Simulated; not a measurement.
The reference is La2O3 (space group P-3m1, No. 164; a = 3.906 Å, c = 6.040 Å). Axes: x lies along a and z along c of the hexagonal cell.

Perturbation: compressive biaxial strain of 3.39 % in the plane normal to [001], as in epitaxy on a mismatched substrate; the out-of-plane cell vector and the atoms relax.

Levels (PAW): PBEsol (420 eV, no spin-orbit coupling); r2SCAN (500 eV, no spin-orbit coupling); HSE06 (420 eV, no SOC).

At the geometry relaxed with PBEsol, these levels gave the following band gaps, in shuffled order: (a) 3.59 eV, (b) 5.22 eV, (c) 4.13 eV.

Question: Match each gap to its level.

Answer: (a) PBEsol; (b) HSE06; (c) r2SCAN.

Single points use the geometry relaxed with PBEsol. HSE06 gaps are upper bounds (no full band path). No phonon test of stability was made.
